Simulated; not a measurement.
Seebeck coefficient (μV/K, mean over directions) of n-type Cu2ZnGeS4 (Pmn2_1) against carrier density, the program with PBEsol, rigid bands. Computed gap 0.51 eV; densities at which minority carriers matter at this gap, or further valleys turn the trend, are left out. Conductivity mass 0.157 mₑ (harmonic mean over directions), N_c = 1.3e18 cm⁻³ at 300 K.

```
electron density  300 K  500 K
----------------  -----  -----
1e18 cm⁻³          -247    ___
3e18 cm⁻³          -164   -233
1e19 cm⁻³           -94    ___
3e19 cm⁻³           -55   -102
1e20 cm⁻³           -54    -91
3e20 cm⁻³           -53    -85
1e21 cm⁻³           ___    -59
```

Question: Complete the blanks.

Answer: 
- 1e18 cm⁻³, 500 K: -321
- 1e19 cm⁻³, 500 K: -150
- 1e21 cm⁻³, 300 K: -39

Rigid bands with a gap fixed in temperature, one relaxation time for all states, no polarons or phonon drag, and whether or not such doping can be reached. Spin-orbit coupling is left out.

Computed structure with no diffraction record at hand here (it may be known, metastable or hypothetical): Cu2ZnGeS4 (Pmn2_1).
